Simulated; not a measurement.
Structures of equal composition on the (111) surface of silicon (Si plane on top): (√3x√3)R30° Bi adatom at H3; (√3x√3)R30° Bi adatom at T4. The slabs share one bottom face, and each structure is named by its start. These are constructed structures in small cells; real faces may alloy, dewet or reconstruct in larger ones, and not all known structures of the face are among them. Slabs of about 13 Å, Fermi-Dirac smearing of 0.025 eV. Bottom of the slabs: H caps. Relaxed from the named starts with such symmetry as they have, on meshes of like density; energies extrapolated to zero smearing; spin only where a row says so; no spin-orbit coupling, no U. Brackets mark spin-polarised runs, whose order is one that fits the cell. Where a second, spin-polarised start was run, the lower counts.

The numbers are results of r2SCAN, at the PBE geometry (plane waves to 500 eV, PAW), not measurements.

### Question
Order them by energy per 1x1 cell (lowest first) at the level r2SCAN, at the PBE geometry.

### Answer
(√3x√3)R30° Bi adatom at T4 (0.000 eV), (√3x√3)R30° Bi adatom at H3 (0.167 eV)
